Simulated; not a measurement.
Structures of equal composition on the (112) surface of diamond, in a 2x1 cell (the bonded pair, the one H and any moment are counted per 2x1 cell, energies per 1x1 cell): 1 pair of surface atoms bonded, one H, on a one-bond C at depth 0.0 Å; 1 pair of surface atoms bonded, one H, on a paired C at depth 0.0 Å; 1 pair of surface atoms bonded, one H, on a one-bond C at depth 0.7 Å. The slabs share one bottom face, and each structure is named by its start. These are constructed structures in small cells; real faces may alloy, dewet or reconstruct in larger ones, and not all known structures of the face are among them. Slabs of about 12 Å with all that they carry, Fermi-Dirac smearing of 0.025 eV. Bottom of the slabs: built like the top, H on every dangling bond, free. Relaxed from the named starts with such symmetry as they have, on meshes of like density; energies extrapolated to zero smearing; no spin-orbit coupling, no U. Spin-polarised runs, if any, are marked in brackets, and their order is one that fits the cell; the others ran without spin. Where a second, spin-polarised start was run, the lower counts.

Computed with PBE (plane waves to 420 eV, PAW).

Put the candidates in order of energy per 1x1 cell, lowest first, for PBE.

1 pair of surface atoms bonded, one H, on a one-bond C at depth 0.7 Å (0.000 eV (1 C–C bonds broke) [spin, 1.0 μB a cell]), 1 pair of surface atoms bonded, one H, on a paired C at depth 0.0 Å (0.832 eV (1 C–C bonds broke) [spin, 1.0 μB a cell]), 1 pair of surface atoms bonded, one H, on a one-bond C at depth 0.0 Å (1.008 eV [spin, 1.0 μB a cell])
